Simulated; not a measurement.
# Unnamed-code run on SnTe (Fm-3m, 2 atoms in the cell): self-consistent single point

Computed with PBE, PAW files (plane waves; the unnamed code).

Input as run:

Unnamed-code input:
```yaml
crystal:
  lattice:
    - [0.000000, 3.124010, 3.124010]
    - [3.124010, 0.000000, 3.124010]
    - [3.124010, 3.124010, 0.000000]
  atoms:
    - { symbol: Sn, position: [0.000000, 0.000000, 0.000000] }
    - { symbol: Te, position: [0.500000, 0.500000, 0.500000] }
basis:
  ecutwfc: 30.9 Ry
kpoints:
  mp_grid: { grid: [6, 6, 6] }
hamiltonian:
  xc: pbe
  pseudopotentials: { paw: { folder: ./paw }, kind: paw }
scf:
  occupations: { method: gaussian, width: 0.01 Ry }
output:
  forces: true
  eigenvalues: true
  stress: true
```

Output, abridged:

```
WARN dft: RAYON_NUM_THREADS=1 ignored (pool sized by the plan → 1); use --threads N
Pseudopotentials: kind: paw
Pseudopotential: Sn, paw, valence charge 14
Pseudopotential: Te, paw, valence charge 16
Crystal: 2 atoms, lattice volume = 60.977 Å³
Basis set: ecut = 420.4159175005146 eV, 1243 PW (Γ), exchange–correlation on 60×60×60 points (8 copies of the dense FFT grid, shifted against one another)
Bands: 19, of which v1, the nominal top of the filled ones, is band 15 counted from 1 (14 counted from 0)
Symmetry: 48 space group operations
Space group: Fm-3m (ITA 225), of the structure as read, at distance tolerance 3.9e-5 Å
k-points: 16 of 216
Initial density: superposition of atomic densities (chi_scale 0.1, normalization cell, long waves kept (reshape's long-wave potential 0.00 eV rms))
Initial wavefunctions: pseudopotential atomic-orbital guess
Eigensolver: davidson
Functional: x = pbe(κ = 0.804, μ = 0.2195149727645171), c = pbe(β = 0.06672455060314922)
SCF iter   1: F=—  HF=-13004.862611 eV  |F-HF|=—  |Δ(HF+E_count)|=         —  Δρ=1.11e-2  dr2=7.31e-2  ethr=3.10e-3  ⟨swp⟩=7.1  Hψ=1672  notcnv=0
all-band conjugate gradients solve this SCF's bands
preconditioner: auto → none
SCF iter   2: F=—  HF=-13004.866553 eV  |F-HF|=—  |Δ(HF+E_count)|=   3.94e-3  Δρ=5.75e-3  dr2=2.08e-2  ethr=2.44e-4  ⟨swp⟩=1.1  Hψ=434  notcnv=0
SCF iter   3: F=—  HF=-13004.869248 eV  |F-HF|=—  |Δ(HF+E_count)|=   2.70e-3  Δρ=6.63e-4  dr2=1.73e-4  ethr=6.94e-5  ⟨swp⟩=2.1  Hψ=397  notcnv=0
SCF iter   4: F=—  HF=-13004.869133 eV  |F-HF|=—  |Δ(HF+E_count)|=   1.16e-4  Δρ=1.16e-4  dr2=3.23e-6  ethr=5.78e-7  ⟨swp⟩=2.2  Hψ=554  notcnv=0
SCF iter   5: F=—  HF=-13004.869138 eV  |F-HF|=—  |Δ(HF+E_count)|=   5.07e-6  Δρ=4.05e-5  dr2=2.77e-7  ethr=1.08e-8  ⟨swp⟩=2.0  Hψ=547  notcnv=0
SCF iter   6: F=-13004.869139 eV  HF=-13004.869139 eV  |F-HF|=4.71e-9  |Δ(HF+E_count)|=   1.32e-6  Δρ=3.99e-6  dr2=5.44e-9  ethr=3.33e-10  ⟨swp⟩=7.3  Hψ=1581  notcnv=0
SCF 1 converged in 6 iterations: F = -13004.869139 eV  dr2 = 5.44e-9
SCF converged after 6 iterations
Free energy (F): -13004.869139 eV
Harris-Foulkes:  -13004.869139 eV  (|F-HF|=4.71e-9)
Internal energy: -13004.867159 eV  (E = F + TS)
E sigma→0 (E₀):  -13004.868149 eV
Entropy (-TS):   -0.001981 eV (-0.990 meV/atom)
Fermi energy:    10.180521 eV
--- Per-component energies (eV) ---
  E_band       = -342.884528
  E_kinetic    = 339.365675
  E_local      = -2640.121803  (includes V_loc(G=0)·N_el)
  E_nonlocal   = 211.283953
  E_hartree    = 1323.483439
  E_xc         = -248.569464
  E_vxc        = -182.323641  (∫ρ·V_xc dr)
  E_paw        = -9039.684401  (= ΣΔE_a)
  E_vpaw       = -718.058564  (= ΣTr[D̂ρ^β])
  E_aug_tail   = 0.000383  (compensation charges beyond the density's cutoff)
  E_ewald      = -2950.624941
  E_smearing   = -0.001981  (= −TS)
  E_closure    = 0.000000  (closes the sum)
  Σ components = -13004.869139   (vs F -13004.869139, Δ=0.00e0)
--- Forces (eV/Å), atoms counted from 1 ---
  atom   1  Sn    -0.00000000     0.00000000     0.00000000
  atom   2  Te     0.00000000     0.00000000     0.00000000
  max |Σ_I F_I| component: 3.19e-29 eV/Å
--- Stress (GPa, compression-positive) ---
        3.672198       0.000000       0.000000
        0.000000       3.672198      -0.000000
       -0.000000      -0.000000       3.672198
  P = ⅓ Tr σ = 3.6722 GPa (36.722 kbar)
  The stress holds the Pulay correction. Without it, at fixed plane waves, as pw.x and ABINIT print it: P = 3.6554 GPa
--- Band table (eV; the first three rows and the last of 16) ---
  k-point 0: bands = ["-27.0344", "-27.0344", "-27.0298", "-27.0298", "-27.0298", "-11.8304", "-11.8304", "-11.8243", "-11.8243", "-11.8243", "-2.9005", "5.5214", "7.8856", "7.8856", "7.8856", "13.5069", "13.5069", "13.5069", "14.8265"]
  k-point 1: bands = ["-27.0344", "-27.0344", "-27.0297", "-27.0296", "-27.0296", "-11.8320", "-11.8320", "-11.8239", "-11.8226", "-11.8226", "-2.6598", "4.2971", "7.9286", "7.9286", "8.7135", "12.4166", "12.4166", "12.4834", "14.8214"]
  k-point 2: bands = ["-27.0342", "-27.0342", "-27.0295", "-27.0292", "-27.0292", "-11.8356", "-11.8356", "-11.8231", "-11.8187", "-11.8187", "-2.0291", "2.5239", "8.0865", "8.0865", "9.5291", "11.0287", "11.0287", "11.1352", "15.9823"]
  k-point 15: bands = ["-27.0347", "-27.0339", "-27.0297", "-27.0288", "-27.0284", "-11.8471", "-11.8294", "-11.8247", "-11.8166", "-11.8124", "-1.1569", "2.8270", "4.6958", "5.5995", "8.1680", "12.2577", "13.4929", "15.6320", "15.8138"]
```

The run converged in 6 iterations.

The starting cell comes from a database of computed structures (which also holds hypothetical and non-ambient phases and stackings), without a prior relaxation at this level. Its lattice was rescaled by a random factor within 2.5 % of one. Spin-orbit coupling is off. With a pressure of about 4 GPa the cell is away from its equilibrium volume at this level. The unnamed code's pressure includes its estimate of the finite-basis (Pulay) stress. A gap is left out here, as mesh or smearing make it unsure.
